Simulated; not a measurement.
# Converging shifted k-point meshes: CaPb3 (P4mm, 4 atoms in the cell)

```xyz
4
Lattice="4.9028 0.0000 0.0000 0.0000 4.9028 0.0000 0.0000 0.0000 4.9028" Properties=species:S:1:pos:R:3 pbc="T T T"
Ca     0.0000     0.0000     0.0500
Pb     0.0000     2.4514     2.4514
Pb     2.4514     0.0000     2.4514
Pb     2.4514     2.4514     0.0000
```

Method: PBEsol, default PAW files made with PBE (plane waves).

Base settings: basis.ecutwfc = 420 eV; kpoints.mp_grid.grid = 7 7 7; hamiltonian.xc = pbesol; hamiltonian.pseudopotentials = {kind: paw} (the program's default PAW files); scf.occupations.method = gaussian; scf.occupations.width = 0.1 eV.

In this ladder: kpoints.mp_grid.shift = 0.5 0.5 0.5.

Only quantities that move along the ladder and can be compared are tabulated.

The count of work is k-points × plane waves × bands × iterations; it is no time. Core times come from one kind of shared machine, to one figure; runs under 30 s give none.

The starting cell comes from a database of computed structures (which also holds hypothetical and non-ambient phases and stackings), without a prior relaxation at this level. Its lattice was rescaled by up to half a per cent. One atom was moved a little off its site on purpose. The program's pressure includes its estimate of the finite-basis (Pulay) stress.

Steps (kpoints.mp_grid.grid): 1 1 1; 2 2 2; 3 3 3; 4 4 4; 5 5 5; 6 6 6; 7 7 7; 8 8 8; 9 9 9; 10 10 10; 11 11 11; 12 12 12; 13 13 13; 16 16 16; 20 20 20; 22 22 22.

Task: What is the coarsest kpoints.mp_grid.grid that holds the pressure within 0.5 GPa of the last step, with all finer ones?

Result: 3 3 3, at 0.0083 of the last step's count of work; the step before is off by 1.2 GPa.

Task: What is the coarsest kpoints.mp_grid.grid that holds the forces within 0.005 eV/Å of the last step, with all finer ones?

Result: 4 4 4, at 0.0071 of the last step's count of work; the step before is off by 0.009 eV/Å.

Task: What is the coarsest kpoints.mp_grid.grid that holds the free energy within 0.5 meV/atom of the last step, with all finer ones?

Result: 13 13 13, at 0.27 of the last step's count of work and about 0.3 of the last step's time; the step before is off by 0.92 meV/atom.

| kpoints.mp_grid.grid | free energy less the last step's (meV/atom) | pressure (GPa) | largest difference of a force vector from the last step's (eV/Å) | count of work / last | core time / last (rough) |
|---|---|---|---|---|---|
| 1 1 1 | -2719.72 | -15.17 | 0.055 | 0.0014 | – |
| 2 2 2 | 102.16 | 0.12 | 0.032 | 0.0012 | – |
| 3 3 3 | 12.92 | -0.72 | 0.009 | 0.0083 | – |
| 4 4 4 | -13.10 | -1.06 | 0.003 | 0.0071 | – |
| 5 5 5 | -14.17 | -1.23 | 0.004 | 0.021 | – |
| 6 6 6 | -17.69 | -1.12 | 0.003 | 0.021 | – |
| 7 7 7 | -4.70 | -1.12 | 0.003 | 0.047 | – |
| 8 8 8 | -5.31 | -1.05 | 0.003 | 0.047 | – |
| 9 9 9 | -5.07 | -1.08 | 0.001 | 0.089 | – |
| 10 10 10 | -1.42 | -1.09 | 0.001 | 0.10 | – |
| 11 11 11 | -1.26 | -1.07 | 0.002 | 0.17 | 0.2 |
| 12 12 12 | -0.92 | -1.04 | 0.001 | 0.17 | 0.2 |
| 13 13 13 | -0.43 | -1.06 | 0.001 | 0.27 | 0.3 |
| 16 16 16 | -0.07 | -1.05 | 0.001 | 0.40 | 0.4 |
| 20 20 20 | 0.13 | -1.04 | 0.000 | 0.76 | 0.7 |
| 22 22 22 | 0.00 | -1.04 | 0.000 | 1.0 | 1 |

Two neighbours can agree and both be off: 7 7 7 and 8 8 8 differ by 0.60 meV/atom in the free energy, yet lie at -4.70 and -5.31 meV/atom relative to the last step.

Keys are those of the program.
